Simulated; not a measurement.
## By hand: formation energy of NaC6 (Im-3m) from the elements

Subject: the formation energy of NaC6 (Im-3m) from the elements. Reaction: Na (bcc) + 6 C (graphite) → NaC6 (Im-3m). Negative: the products are lower in energy. The value is per atom of the solid.

NaC6 (Im-3m), 7 atoms in the cell; this is a structure built by hand that this text hasn't matched to a measured one. Conventional cell: a = b = c = 4.5408 Å, α = β = γ = 90.00°.

Method: PAW, neutral cells at 0 K with nuclei at rest, on structures from PBE+D3(BJ). The program runs with its default PAW set. Other levels take these structures. The lattices are those relaxed with PBE+D3(BJ), so at other levels the solids can be strained, which adds to the spread.

Total energies of the cells in eV, at zero smearing width. They compare only within one column; the weights balance every element.

```json
[
 {"cell": "NaC6 (Im-3m)", "atoms": "7", "weight": "+1", "r2SCAN+D4": "-2992.50381", "LDA": "-2918.75557"},
 {"cell": "Na (bcc)", "atoms": "1", "weight": "−1", "r2SCAN+D4": "-1488.61010", "LDA": "-1466.60755"},
 {"cell": "C (graphite)", "atoms": "4", "weight": "−3/2", "r2SCAN+D4": "-1006.96431", "LDA": "-971.91362"}
]
```

r2SCAN+D4: (-2992.50381) − (-1488.61010) − 3/2 × (-1006.96431) = 6.553 eV; dividing by 7 atoms gives 0.94 eV/atom.

LDA: (-2918.75557) − (-1466.60755) − 3/2 × (-971.91362) = 5.722 eV; dividing by 7 atoms gives 0.82 eV/atom.

What follows from the r2SCAN+D4 value: A formula unit of NaC6 has 7 atoms, so it forms with 0.9361 × 7 = 6.553 eV, or 632.3 kJ/mol at 96.485 kJ/mol per eV.
